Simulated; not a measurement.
A one-dimensional C body, 5 atoms a period, stretched and compressed along its axis from its relaxed period of 1.614 Å, atoms relaxed at each length.

```yaml
crystal:
  lattice:
    - [13.50000, 0.00000, 0.00000]
    - [0.00000, 14.00000, 0.00000]
    - [0.00000, 0.00000, 1.61407]
  atoms:
    - { symbol: C, position: [0.58961, 0.50000, 0.00000] }
    - { symbol: C, position: [0.52125, 0.59073, 0.00000] }
    - { symbol: C, position: [0.41063, 0.55607, 0.00000] }
    - { symbol: C, position: [0.41063, 0.44393, 0.00000] }
    - { symbol: C, position: [0.52125, 0.40927, 0.00000] }
```

Level of theory: PBE (plane waves to 420 eV, PAW). Mesh 1×1×188. No spin polarisation. It repeats along c; a and b span vacuum. A hypothetical model. Symmetry and one short period hold its shape; lower forms weren't sought. Buckling under compression is shut out by symmetry and the short period. Energies are free energies at a Fermi–Dirac width of 0.02 eV, from the unstrained cell.

```json
[
 {"strain (%)": "-3.0", "energy (meV a period)": "+139", "axial force (nN)": "-9.63", "PBE gap (eV)": "0.79"},
 {"strain (%)": "-1.5", "energy (meV a period)": "+33", "axial force (nN)": "-4.50", "PBE gap (eV)": "0.65"},
 {"strain (%)": "0.0", "energy (meV a period)": "0", "axial force (nN)": "+0.01", "PBE gap (eV)": "0.51"},
 {"strain (%)": "+1.5", "energy (meV a period)": "+31", "axial force (nN)": "+3.96", "PBE gap (eV)": "0.38"},
 {"strain (%)": "+3.0", "energy (meV a period)": "+117", "axial force (nN)": "+7.41", "PBE gap (eV)": "0.26"}
]
```

The slope of the force at zero strain is 280 nN.
